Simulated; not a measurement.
Take MoRu3 (space group P6_3/mmc, No. 194; a = 5.433 Å, c = 4.310 Å; a cell from a computed database, its experimental status unchecked) as the base. Axes: x lies along a and z along c of the hexagonal cell.

Computed with DFT with PBEsol, PAW potentials and a 420 eV plane-wave cutoff, without spin-orbit coupling.

For the base:

Pressure: 0.0 GPa
Shortest interatomic distance: 2.664 Å
Band gap: zero

Modification: tensor shear ε_xz = +1.81 % (engineering shear γ = 0.0362), atoms relaxed at fixed cell.

Problem. How does this affect the energy relative to the base, pressure, shortest interatomic distance and band gap?

Solution. The energy goes up by 10 meV/atom; the pressure (mean of the normal stresses, compression positive) goes from zero to 0.4 GPa; the shortest interatomic distance falls by 0.039 Å to 2.625 Å; the band gap remains zero.

Without a gap, meshes like the base's 10×10×11 leave anisotropic stresses uncertain by several tenths of a GPa, and small strain energies with them. The cells carry an imposed strain or load. No phonon test of stability was made. The final runs are not spin-polarised.
